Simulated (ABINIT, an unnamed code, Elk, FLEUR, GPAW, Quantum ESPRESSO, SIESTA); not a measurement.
## MnPd (P4/mmm, 2 atoms in the cell) computed with different codes at matched settings

Self-consistent single point.

```
CELL_PARAMETERS angstrom
      3.00107     0.00000     0.00000
      0.00000     3.00107     0.00000
      0.00000     0.00000     3.34348
ATOMIC_POSITIONS crystal
  Mn 0.00000 0.00000 0.00000
  Pd 0.50000 0.50000 0.50000
```
Moments meant for the start (each program seeds them in its own way; μB, in the order of the atoms Mn Pd): 4.0 0.0.

All programs got the same cell, k-point mesh and kind of occupations, and the same starting moments (in the unnamed code's words: kpoints.mp_grid.grid = 9 9 8; magnetization.spin_polarized = true; scf.occupations.method = fermi_dirac; scf.occupations.width = 0.0073 Ry); potentials, basis and cutoffs are each program's usual ones.

```csv
code,model,pressure (GPa),size of the net moment (μB/atom),k-points,cutoff
SIESTA,"LDA PW92, numerical atomic orbitals TZP, PseudoDojo LDA standard norm-conserving potentials (rewritten from UPF to PSML)",-13.68,2.22,329,grid 300 Ry
Elk,"LDA (PW92), all-electron FP-LAPW, Elk's shipped species files, APW+lo basis with extra local orbitals",–,2.21,75,rgkmax 7.5
FLEUR,"LDA (Vosko-Wilk-Nusair), all-electron FLAPW (FLEUR), scalar-relativistic valence",–,2.21,75,Kmax 4.2 1/bohr
GPAW,"LDA (Perdew-Wang 92), GPAW PAW datasets LDA (gpaw-data 1.0.1)",-11.30,2.21,75,800 eV
ABINIT,"LDA (PW92), PAW (JTH v2.0 LDA PAW)",-11.53,2.21,75,60 Ry
unnamed code,"LDA (PW92), PAW files made with PBE",-11.74,2.21,75,default
Quantum ESPRESSO,"LDA (PZ), GBRV 1.5 ultrasoft (LDA) pseudopotentials",-11.70,2.21,75,50 Ry
```

A dash marks a value that a program does not give, or that is left out as unsure.

The spread over the programs that give each value: pressure within 2.38 GPa; size of the net moment within 0.01 μB/atom.

The starting cell comes from a database of computed structures (which also holds hypothetical and non-ambient phases and stackings), without a prior relaxation at this level. On the unnamed code's run: The magnetic order is ferromagnetic, as a cell with one Mn atom cannot hold antiparallel Mn moments. Real MnPd is an antiferromagnet, so the moment and pressures here are not those of its ground state. In the base run, with a pressure of about -12 GPa the cell is away from its equilibrium volume at this level.

Problem. Why do the programs differ, and what cannot be compared?

Solution. Differences of this kind can come from the potentials, where these differ, and from what each basis and cutoff leave unconverged. The valence holds different numbers of electrons (SIESTA 33, FLEUR 31, GPAW 31, ABINIT 33, the unnamed code 33, Quantum ESPRESSO 31). The zero of total energies and Fermi levels follows the potentials and each program's conventions, so they are not compared here. SIESTA uses small atom-centred bases, whose incompleteness enters pressures, forces and empty levels differently from a plane-wave cutoff. Elk and FLEUR treat all electrons, but the usual bases taken here (sphere radii, linearisation, local orbitals, empty states) were not tested for convergence, so the values are no reference for the others. The unnamed code's pressure is given at a fixed set of plane waves, as the other plane-wave codes print theirs; with its correction for the finite basis it is -11.64 GPa. The unnamed code's smearing width was typed in Ry to four decimals, so it matches the others to a few per cent. The same LDA comes in different parametrisations, which differ slightly. Site moments depend on each program's spheres or projections; the total moment of the cell does not. The programs reduce the same mesh by symmetry to different extents, which changes the work and not the result. In the pressure, SIESTA (by 2.07) lies more than 1 GPa from the median of the plane-wave programs.

Keys are those of the unnamed code.
